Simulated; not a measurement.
**Carrier properties of BP under load (space group P6_3mc)**

Given:

```
CELL_PARAMETERS angstrom
      3.17266     0.00000     0.00000
     -1.58633     2.74760     0.00000
      0.00000     0.00000     5.27585
ATOMIC_POSITIONS crystal
  B  0.66667 0.33333 0.50056
  B  0.33333 0.66667 0.00056
  P  0.66667 0.33333 0.87444
  P  0.33333 0.66667 0.37444
```

Level of theory: PBEsol with spin-orbit coupling, rigid bands (plane waves, PAW). Condition of this run: biaxial stress xx = yy = 1 GPa (compression positive) (the target of the relaxation). Cell: cell and atoms relaxed with PBEsol, then loaded as said.

```json
{
  "band_gap": "0.78 eV",
  "electron conductivity mass (300 K, dilute)": "0.42 (x), 0.42 (y), 0.25 (z) mₑ",
  "hole conductivity mass (300 K, dilute)": "0.43 (x), 0.43 (y), 0.60 (z) mₑ",
  "effective density of states N_c (300 K)": "1.0e19 cm⁻³",
  "effective density of states N_v (300 K)": "1.0e19 cm⁻³",
  "density_of_states_mass_electrons": "0.54 mₑ",
  "density_of_states_mass_holes": "0.55 mₑ",
  "Seebeck coefficient, n-type 1e19 cm⁻³, 300 K": "-227 μV/K",
  "Seebeck coefficient, p-type 1e19 cm⁻³, 300 K": "253 μV/K",
  "best p-type power factor at 300 K for τ = 10 fs (best axis; densities from 1e16 to 1e21 cm⁻³ tried, whether or not they can be reached)": "6.2 μW/(cm·K²) at 1e20 cm⁻³"
}
```

Rigid bands; masses and Seebeck coefficients take one relaxation time τ for all states and one kind of carrier; polarons and phonon drag are left out.
